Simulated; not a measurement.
```
CELL_PARAMETERS angstrom
      4.38166     0.00000     0.00000
      0.00000     6.19481     0.00000
      0.00000     0.00000    27.26068
ATOMIC_POSITIONS crystal
  Cd 0.00000 0.00600 0.00334
  Se 0.50000 0.25198 0.00151
  Cd 0.50000 0.50362 0.08187
  Se 0.00000 0.75234 0.08258
  Cd 0.00000 0.00303 0.16298
  Se 0.50000 0.25303 0.16227
  Cd 0.50000 0.50206 0.24294
  Se 0.00000 0.75209 0.24304
  Cd 0.00000 0.00231 0.32337
  Se 0.50000 0.25229 0.32337
  Cd 0.50000 0.50206 0.40381
  Se 0.00000 0.75209 0.40370
  Cd 0.00000 0.00303 0.48377
  Se 0.50000 0.25303 0.48448
  Cd 0.50000 0.50362 0.56488
  Se 0.00000 0.75234 0.56417
  Cd 0.00000 0.00600 0.64341
  Se 0.50000 0.25198 0.64524
  Hg 0.50000 0.47423 0.73087
  Te 0.00000 0.75886 0.73169
  Hg 0.00000 0.97280 0.82337
  Te 0.50000 0.25814 0.82337
  Hg 0.50000 0.47423 0.91588
  Te 0.00000 0.75886 0.91506
```

The numbers are results of PBE (plane waves to 420 eV, PAW), not measurements. No spin–orbit coupling; with elements this heavy it can move edges by tenths of an eV. Its k-point mesh 7×5×1, Fermi–Dirac width 0.01 eV.

Task: This cell holds two materials in layers. Name them, and give its gap.

Result: A (110) superlattice of 9 layers of CdSe and 3 of HgTe (both in the zinc blende type), in-plane lattice that of CdSe; the cell holds Cd9Se9Hg3Te3 (CdSe held in this type, which need not be the stable form).
The PBE gap of the superlattice over the mesh and listed points off it comes out as under 0.05 eV.
